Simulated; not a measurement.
Take MgSe in the rock salt structure (space group Fm-3m, No. 225; a = 5.508 Å) as the base. Axes: x, y, z lie along the cube axes.

Method: PBE (PAW, no spin-orbit coupling), earlier PAW set.

Base values:

- Valence-band top at Γ: 0.00, 0.00, 0.00 eV
- Electron mass: 0.48 mₑ along k, 0.24 mₑ across (at X)
- Band gap: 1.77 eV

Modification: tensile biaxial strain of 0.69 % in the plane normal to [110], as in epitaxy on a mismatched substrate; the out-of-plane cell vector and the atoms relax.

Predict the new valence-band top at Γ, electron mass, out-of-plane strain, energy relative to the base and band gap.

The valence-band top at Γ (three highest levels, from the VBM) goes from 0.00, 0.00, 0.00 eV to 0.00, -0.02, -0.10 eV; the electron mass changes from 0.48 mₑ along k, 0.24 mₑ across (at X) to 0.47 mₑ along k, 0.24 mₑ across (at T); the out-of-plane strain amounts to -0.38 %; the energy increases by 0.8 meV/atom; the band gap shrinks by 0.065 eV, from 1.77 eV to 1.71 eV.

A biaxial case was relaxed in a doubled cell and then solved in the primitive one. Masses are band curvatures over ±0.01 Å⁻¹ around the edge. Along k means along the line from Γ to the band edge. Whether these cells are dynamically stable was not tested.
